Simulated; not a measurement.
This concerns the energy of one form of Si over another. The value is E(A) − E(B), in meV per atom.

A: Si (R-3), 8 atoms in the cell; this is a cell whose start was taken from, or built on, an entry of a structure database, and that this text hasn't matched to a measured one, k-point mesh 8×8×8 on the run's own vectors.
```
Si
1.0
    0.00000     0.00000     5.66272
   -4.72169    -2.72607    -1.88757
    4.72169    -2.72607    -1.88757
Si
8
Direct
  0.52163   0.50185   0.80373
  0.47837   0.49815   0.19627
  0.71790   0.19627   0.69812
  0.28210   0.80373   0.30188
  0.01978   0.30188   0.49815
  0.98022   0.69812   0.50185
  0.71398   0.00000   0.00000
  0.28602   0.00000   0.00000
```

B: Si (Ia-3), 8 atoms in the cell; this is a cell whose start was taken from, or built on, an entry of a structure database, and that this text hasn't matched to a measured one, k-point mesh 8×8×8 on the run's own vectors.
```xyz
8
Lattice="-3.3288 3.3288 3.3288 3.3288 -3.3288 3.3288 3.3288 3.3288 -3.3288" Properties=species:S:1:pos:R:3 pbc="T T T"
Si     0.6757     0.6757     0.6757
Si     2.6531     2.6531     2.6531
Si     2.6531     0.6757    -0.6757
Si     0.6757     2.6531     4.0045
Si     0.6757    -0.6757     2.6531
Si    -0.6757     0.6757     4.0045
Si    -0.6757     2.6531     0.6757
Si     4.0045     0.6757     2.6531
```

Computed with an electronic-structure code (plane waves, PAW), its PAW set soft_1, cutoff 420 eV, 500 eV for r2SCAN. The structures are at rest with PBE; other levels are single points on them. HSE06 runs on coarser k-point meshes, mended by the PBE difference between the two meshes. Neutral cells; Fermi-Dirac smearing of at most 0.05 eV in the solids, energies taken to zero width. The lattices are those relaxed with PBE, so at other levels the solids can be strained, which adds to the spread. A dispersion term (D3(BJ), or D4 for r2SCAN) was computed beside these levels and is taken off wherever the name lacks it. No zero-point or thermal terms. No structure search was made; lower ones may exist.

### Question
What is the computed value (HSE06)?

### Answer
3 meV/atom for A less B, too close to call.

### Question
How does the value move with the functional?

### Answer
```tsv
Level	value (meV/atom)	less HSE06
r2SCAN	10	7
```

The levels shown span 7 meV/atom, from HSE06 (3) to r2SCAN (10).

The program is a quantum-chemistry and plane-wave code.
